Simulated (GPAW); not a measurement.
Troubleshooting GPAW: a failed run on Li2AgSn2 (I4_1/amd, 10 atoms in the cell). The aim is a self-consistent single point with DFT PBEsol, plane waves, GPAW PAW datasets PBEsol (made by gpaw-setup).

Cell that was meant: a = 10.5467 Å, b = 10.5467 Å, c = 10.5467 Å, α = 154.97°, β = 154.97°, γ = 35.69°.

Part of the input:

```python
            occupations={'name': 'marzari-vanderbilt', 'width': 0.05},
            nbands=-16,
            symmetry={'symmorphic': False, 'tolerance': 0.0005},
            maxiter=3,
            txt='-')

atoms.calc = calc
```

Output, abridged:

```
     iter     time        total  log10-change:
                         energy   eigst   dens
iter:   1 --:--:--   -38.162651
iter:   2 --:--:--   -37.474931   -1.39  -1.38
iter:   3 --:--:--   -36.493703   -1.17  -1.42

Did not converge!

Here are some tips:

1) Make sure the geometry and spin-state is physically sound.
2) Use less aggressive density mixing.
3) Solve the eigenvalue problem more accurately at each scf-step.
4) Use a smoother distribution function for the occupation numbers.
5) Try adding more empty states.
6) Use enough k-points.
7) Don't let your structure optimization algorithm take too large steps.
8) Solve the Poisson equation more accurately.
9) Better initial guess for the wave functions.

See details here:

    https://gpaw.readthedocs.io/documentation/convergence.html
Traceback (most recent call last):
   [... frames left out ...]
gpaw.KohnShamConvergenceError: Did not converge!  See text output for help.
```

Q: Find the mistake and give the fix.

A: The fault is an iteration limit that is too low. The loop is cut before its threshold is met, so whatever is printed at the end is not self-consistent. To fix it, raise the limit, or leave it to the default. The run ended unconverged after 3 iterations.

The sound input it was made from differs as follows (other fixes are possible):
```diff
-            maxiter=3,
+            maxiter=120,
```

With that input, the run converged in 22 iterations: free energy E − TS (from the program's reference atoms) -35.9882 eV; Fermi level (on the code's own zero) 4.99 eV; pressure -1.05 GPa; largest force (vector length) 0.130 eV/Å (DFT PBEsol, plane waves, GPAW PAW datasets PBEsol (made by gpaw-setup)).

On the sound input: the starting cell comes from a database of computed structures (which also holds hypothetical and non-ambient phases and stackings), without a prior relaxation at this level.
